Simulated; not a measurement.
Phonon-limited resistivity of Nb$_{2}$InC (P6_3/mmc) against temperature in μΩ·cm, PBEsol, DFPT electron-phonon coupling, linearised Boltzmann equation, harmonic crystal at a fixed cell. x, y and z are the axes of this cell:
```yaml
crystal:
  lattice:
    - [3.16128, 0.00000, 0.00000]
    - [-1.58064, 2.73775, 0.00000]
    - [0.00000, 0.00000, 14.31293]
  atoms:
    - { symbol: Nb, position: [0.66667, 0.33333, 0.91747] }
    - { symbol: Nb, position: [0.33333, 0.66667, 0.08253] }
    - { symbol: Nb, position: [0.33333, 0.66667, 0.41747] }
    - { symbol: Nb, position: [0.66667, 0.33333, 0.58253] }
    - { symbol: In, position: [0.66667, 0.33333, 0.25000] }
    - { symbol: In, position: [0.33333, 0.66667, 0.75000] }
    - { symbol: C, position: [0.00000, 0.00000, 0.00000] }
    - { symbol: C, position: [0.00000, 0.00000, 0.50000] }
```

| T | ρ (x, y) | ρ (z) |
|---|---|---|
| 50 K | 0.442 | 0.857 |
| 77 K | [?] | 3.11 |
| 100 K | 3.10 | [?] |
| 150 K | 6.56 | 12.2 |
| 200 K | 10.1 | 18.8 |
| 250 K | 13.7 | 25.3 |
| 273 K | 15.3 | 28.3 |
| 300 K | 17.2 | 31.9 |

Question: Complete the blanks.

Answer: 
- 77 K, ρ (x, y): 1.66
- 100 K, ρ (z): 5.78

A metal at this level (no band gap). Only scattering by harmonic phonons is included (no impurities, grain boundaries, electron-electron scattering or thermal expansion). Spin-orbit coupling is left out. Halving the electron mesh (32x32x8) moves the resistivity by up to 1.8 %. Smearing 0.20 eV; phonons on a 5x5x1 q mesh, which this run doesn't test and which matters most at low temperature.

Computed structure with no diffraction record at hand here (it may be known, metastable or hypothetical): Nb2InC (P6_3/mmc).
